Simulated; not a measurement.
**Ge2Sb2Te5 under a change: pressure 22.5 GPa**

Base system: hexagonal Ge2Sb2Te5 in the ordered Kooi stacking, without Ge/Sb disorder (space group P-3m1, No. 164; a = 4.2671 Å, c = 17.6209 Å).

Perturbation: a hydrostatic pressure of 22.5 GPa.

Calculations: Kohn–Sham DFT with the r2SCAN functional, run with PAW and 500 eV plane waves, without spin-orbit coupling, earlier PAW set. Settings: 9×9×2 k-points, 0.05 eV Fermi–Dirac smearing.

- Volume per atom: 22.82 Å³ (base 30.87 Å³)
- Lattice parameter a: 3.844 Å (base 4.267 Å)
- c/a ratio: 4.176 (base 4.129)
- Enthalpy H = E + PV relative to the base's energy: +3.62 eV/atom
- Band gap: zero (base 0.52 eV)

The mesh was chosen for an insulator and is coarse for the gapless case. Spin-orbit coupling, missing from the scalar runs, can matter with Sb and Te. Load acts through the strain it causes; cell and atoms are relaxed under it. No phonon test of stability was made. No other phases were tried under pressure. All final runs are without spin polarisation. At 22.5 GPa the filled and empty bands overlap by 0.99 eV, so the zero gap is no borderline case.
